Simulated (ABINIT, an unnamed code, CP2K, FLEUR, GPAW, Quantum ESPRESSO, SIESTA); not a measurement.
# One structure in several programs: CaC2 (P-1, 6 atoms in the cell)

Self-consistent single point.

```xyz
6
Lattice="3.8762 0.0000 0.0000 1.8496 3.5393 0.0000 0.4118 1.0069 7.2199" Properties=species:S:1:pos:R:3 pbc="T T T"
Ca     2.9979     4.2284     5.4328
Ca     3.1398     0.3179     1.7872
C      1.2751     1.4781     0.4344
C      4.8626     3.0682     6.7856
C      3.0893     2.6824     3.1332
C      3.0484     1.8639     4.0868
```

All programs got the same cell, k-point mesh and kind of occupations (some realise fixed ones as a very narrow smearing) (in the unnamed code's words: kpoints.mp_grid.grid = 7 6 3; scf.occupations.method = fixed); potentials, basis and cutoffs are each program's usual ones.

| code | model | pressure (GPa) | largest force (eV/Å) | gap on the mesh (eV) | k-points | cutoff |
|---|---|---|---|---|---|---|
| Quantum ESPRESSO | LDA (PZ), GBRV 1.5 ultrasoft (LDA) pseudopotentials | -5.53 | 0.214 | 2.422 | 64 | 40 Ry |
| FLEUR | LDA (Perdew-Zunger), all-electron FLAPW (FLEUR), scalar-relativistic valence | – | 0.169 | 2.396 | 64 | Kmax 4.7 1/bohr |
| GPAW | LDA (Perdew-Wang 92), GPAW PAW datasets LDA (gpaw-data 1.0.1) | – | 0.325 | 2.422 | 64 | 900 eV |
| CP2K | LDA (Pade form), GPW, DZVP-MOLOPT-SR-GTH basis, GTH-PADE potentials (GTH_POTENTIALS) | -5.87 | 0.268 | 2.356 | 126 | grid 500 Ry |
| ABINIT | LDA (PW92), norm-conserving pseudopotentials (PseudoDojo nc-sr-04 LDA standard) | -5.42 | 0.186 | 2.408 | 64 | 41 Ha |
| unnamed code | LDA (PW92), default PAW files made with PBE | -5.85 | 0.357 | 2.413 | 64 | default |
| SIESTA | LDA PW92, numerical atomic orbitals DZP, PseudoDojo LDA standard norm-conserving potentials (rewritten from UPF to PSML) | 1.36 | 1.519 | 3.465 | 65 | grid 300 Ry |

Size of the force on each atom (eV/Å): Sizes of forces hide their directions.

```tsv
code	Ca1	Ca2	C3	C4	C5	C6
Quantum ESPRESSO	0.081	0.081	0.214	0.214	0.195	0.195
FLEUR	0.081	0.081	0.169	0.169	0.100	0.100
GPAW	0.070	0.070	0.325	0.325	0.309	0.309
CP2K	0.125	0.125	0.268	0.268	0.205	0.205
ABINIT	0.081	0.081	0.186	0.186	0.163	0.163
unnamed code	0.079	0.079	0.357	0.357	0.344	0.344
SIESTA	0.127	0.127	1.444	1.444	1.519	1.519
```

A dash marks a value that a program does not give, or that is left out as unsure.

Gaps are read on the mesh. A denser mesh or the band path can give a smaller gap, and convergence in the mesh was not tested here.

The spread over the programs that give each value: pressure within 7.23 GPa; largest force within 1.350 eV/Å; gap on the mesh within 1.109 eV.

The starting cell comes from a database of computed structures (which also holds hypothetical and non-ambient phases and stackings), without a prior relaxation at this level. Its lattice was rescaled by a random factor within 2.5 % of one. On the unnamed code's run: In the base run, with a pressure of about -6 GPa the cell is away from its equilibrium volume at this level.

**Question.** Why do the programs differ, and what cannot be compared?

**Answer.** Differences of this kind can come from the potentials, where these differ, and from what each basis and cutoff leave unconverged. The zero of total energies and Fermi levels follows the potentials and each program's conventions, so they are not compared here. CP2K and SIESTA use small atom-centred bases, whose incompleteness enters pressures, forces and empty levels differently from a plane-wave cutoff. FLEUR treats all electrons, but the usual bases taken here (sphere radii, linearisation, local orbitals, empty states) were not tested for convergence, so the values are no reference for the others. The unnamed code's pressure is given at a fixed set of plane waves, as the other plane-wave codes print theirs; with its correction for the finite basis it is -5.60 GPa (the shift of 0.26 GPa shows how far the cutoff is from converged). The pressure of GPAW is left out: its cutoff lies under the one at which its stress was checked. The same LDA comes in different parametrisations, which differ slightly. The programs reduce the same mesh by symmetry to different extents, which changes the work and not the result. In the pressure, SIESTA (by 6.89) lies more than 1 GPa from the median of the plane-wave programs. In the gap, SIESTA (by 1.048) lies more than 0.12 eV from the median of the plane-wave programs. In the force vectors, FLEUR (by 0.152), ABINIT (by 0.090), the unnamed code (by 0.091) and SIESTA (by 1.771) lie more than 0.08 eV/Å from the median of the plane-wave programs.

The unnamed code is an electronic-structure program.

Keys are those of the unnamed code.
